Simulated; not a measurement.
HgBr (I4/mmm, No. 139) was calculated with PBE0-D3(BJ) (plane waves, PAW).

The cell is the one relaxed with PBE-D3(BJ): a = 4.651 Å, b = 4.651 Å, c = 11.282 Å, α = 90.00°, β = 90.00°, γ = 90.00°.

**Question.** Give the computed lattice energy.

**Answer.** 
- lattice energy = 162 kJ/mol

Spin–orbit coupling is not included; it can shift volumes and moduli of such heavy elements.

Static lattice: no zero-point or thermal effects.

Cost on a shared machine: very roughly 10 core-minutes.
